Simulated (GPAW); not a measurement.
## Relaxation of cell and atoms of SiSe2 (Ibam, 6 atoms in the cell) at several settings

```yaml
crystal:
  lattice:
    - [-3.36603, 4.76301, 2.95965]
    - [3.36603, -4.76301, 2.95965]
    - [3.36603, 4.76301, -2.95965]
  atoms:
    - { symbol: Si, position: [0.75000, 0.75000, 0.00000] }
    - { symbol: Si, position: [0.25000, 0.25000, 0.00000] }
    - { symbol: Se, position: [0.37364, 0.68927, 0.06291] }
    - { symbol: Se, position: [0.62636, 0.31073, 0.93709] }
    - { symbol: Se, position: [0.12636, 0.18927, 0.31563] }
    - { symbol: Se, position: [0.87364, 0.81073, 0.68437] }
```

Base: PBE, GPAW PAW datasets PBE (gpaw-data 1.0.1) (GPAW). Its settings: mode = pw; ecut = 550 eV; xc = PBE; kpts = 3 3 3; mesh shift (steps) = 0 0 0; occupations.name = fermi-dirac; occupations.width = 0 eV; nbands = -4; convergence.bands = -2; symmetry.symmorphic = false; symmetry.tolerance = 0.0005; maxiter = 150. Starting volume 31.63 Å³ per atom.

SiSe2 is built of chains held together largely by dispersion forces. PBE without a dispersion correction lacks these, so the volume relaxed without pressure comes out far too large. The free energies leave out the pressure–volume term.

Each line gives the change from the base single point and the result:

- convergence.density: default → 1e-05 e/electron; optimizer: default → BFGS; fmax: default → 0.03 eV/Å; scalar_pressure: default → 2 GPa: pressure 2.05 GPa; largest force (vector length) 0.032 eV/Å; final cell a = b = c = 6.267 Å, α = 124.15°, β = 82.81°, γ = 124.32°; final volume per atom 26.91 Å³; relaxation steps 26; free energy against the base single point 27.0 meV/atom.
- convergence.density: default → 1e-05 e/electron; optimizer: default → BFGS; fmax: default → 0.03 eV/Å: pressure -0.02 GPa; largest force (vector length) 0.003 eV/Å; final cell a = 7.072 Å, b = 7.072 Å, c = 7.072 Å, α = 120.07°, β = 81.51°, γ = 130.28°; final volume per atom 37.51 Å³; relaxation steps 20; free energy against the base single point -7.8 meV/atom.

The starting cell comes from a database of computed structures (which also holds hypothetical and non-ambient phases and stackings), without a prior relaxation at this level. Its lattice was rescaled by a random factor within 2.5 % of one.

Left out of this page: 1 run of the series stopped by limits of time or memory.
